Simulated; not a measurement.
**Pressure series in NiP**

The reference is NiP (space group Pbca, No. 61; a = 4.803 Å, b = 6.872 Å, c = 5.940 Å; non-magnetic).

Cell and atoms are relaxed at each pressure.

The values are results of PBEsol, PAW, 420 eV (scalar-relativistic without spin-orbit coupling), not measurements.

Two rows of this table had their results exchanged by mistake.

| pressure | volume per atom (Å³) | shortest distance (Å) | band gap |
|---|---|---|---|
| pressure −2 GPa | 12.40 | 2.229 | zero |
| pressure −1 GPa | 12.32 | 2.224 | zero |
| pressure 0.3 GPa | 12.23 | 2.219 | zero |
| pressure 0.7 GPa | 12.20 | 2.218 | zero |
| pressure 1.5 GPa | 12.15 | 2.215 | zero |
| pressure 3 GPa | 12.05 | 2.209 | zero |
| pressure 5 GPa | 11.64 | 2.185 | zero |
| pressure 7.5 GPa | 11.78 | 2.193 | zero |
| pressure 10 GPa | 11.92 | 2.201 | zero |

Problem. Which two?

Solution. The rows for pressure 5 GPa and pressure 10 GPa: the volume has to fall steadily with pressure, so 11.92 Å³ belongs to pressure 5 GPa and 11.64 Å³ to pressure 10 GPa.

Load acts through the strain it causes; cell and atoms are relaxed under it. Whether these cells are dynamically stable was not tested. No other phases were tried under pressure. Starting moments died away, wholly or in part, for the base; another magnetic solution may exist. The final runs are not spin-polarised.
